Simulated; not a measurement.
## AgBr: response to strain

The reference is AgBr in the rock salt structure (space group Fm-3m, No. 225).

```xyz
2
Lattice="0.0000 2.9204 2.9204 2.9204 0.0000 2.9204 2.9204 2.9204 0.0000" Properties=species:S:1:pos:R:3 pbc="T T T"
Br     0.0000     0.0000     0.0000
Ag     2.9204     2.9204     2.9204
```

Cartesian axes are those of the cell as printed.

Strains are applied to the cell and any free atomic positions relax; under biaxial strain the out-of-plane vector relaxes too.

Levels (PAW): PBE (420 eV, no spin-orbit coupling); r2SCAN (500 eV, without spin-orbit coupling).

The base cell above is that of PBE; each level relaxes its own structures.

```tsv
case	shift of the gap caused by the change, PBE	shift of the gap caused by the change, r2SCAN
biaxial strain −3.01 %, plane normal [001], relaxed out of plane	-0.21 eV	-0.20 eV
biaxial strain −0.36 %, plane normal [001], relaxed out of plane	-0.02 eV	…
biaxial strain −1.88 %, plane normal [110], relaxed out of plane	-0.08 eV	…
isotropic strain −0.36 %	0.00 eV	0.00 eV
isotropic strain +1.50 %	+0.02 eV	+0.01 eV
isotropic strain +2.89 %	+0.05 eV	+0.02 eV
uniaxial strain ε_yy = +1.39 %	-0.03 eV	…
tensor shear ε_xy = −0.92 %	-0.01 eV	…
tensor shear ε_xy = −0.71 %	-0.01 eV	-0.01 eV
tensor shear ε_xz = −1.00 %	-0.01 eV	-0.01 eV
strain tensor (xx, yy, zz, yz, xz, xy) = (+1.65, −0.24, +1.85, −1.17, +0.75, +0.50) %	-0.05 eV	…
```

### Question
Some entries are withheld; estimate them.

### Answer

- biaxial strain −0.36 %, plane normal [001], relaxed out of plane, shift of the gap caused by the change, r2SCAN: -0.02 eV
- biaxial strain −1.88 %, plane normal [110], relaxed out of plane, shift of the gap caused by the change, r2SCAN: -0.09 eV
- uniaxial strain ε_yy = +1.39 %, shift of the gap caused by the change, r2SCAN: -0.04 eV
- tensor shear ε_xy = −0.92 %, shift of the gap caused by the change, r2SCAN: -0.01 eV
- strain tensor (xx, yy, zz, yz, xz, xy) = (+1.65, −0.24, +1.85, −1.17, +0.75, +0.50) %, shift of the gap caused by the change, r2SCAN: -0.07 eV

The two levels differ by at most about 0.03 eV. They put the cases in the same order.

Stability against distortions was not tested.
